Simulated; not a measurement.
Structures of equal composition on the (113) surface of silicon: 1 pair of surface atoms bonded, Ge on one of 4 surface atoms, Cl on every dangling bond; 1 pair of surface atoms bonded, Ge on one of 4 atoms of the third shell, Cl on every dangling bond. The slabs share one bottom face, and each structure is named by its start. These are constructed structures in small cells; real faces may alloy, dewet or reconstruct in larger ones, and not all known structures of the face are among them. Slabs of about 17 Å in 2x1 cells, so that there is one Ge atom per two 1x1 cells, Fermi-Dirac smearing of 0.025 eV. Bottom of the slabs: built like the top, H on every dangling bond, free. Relaxed from the named starts with such symmetry as they have, on meshes of like density; energies extrapolated to zero smearing; spin only where a row says so; no spin-orbit coupling, no U. Brackets mark spin-polarised runs, whose order is one that fits the cell. Where a second, spin-polarised start was run, the lower counts.

Calculation: PBE (plane waves to 420 eV, PAW).

Problem. Rank these by energy per 1x1 cell (lowest first), as PBE gives it.

Solution. 1 pair of surface atoms bonded, Ge on one of 4 atoms of the third shell, Cl on every dangling bond (0.000 eV, gap 0.99 eV on the mesh), 1 pair of surface atoms bonded, Ge on one of 4 surface atoms, Cl on every dangling bond (0.147 eV, gap 1.01 eV on the mesh)
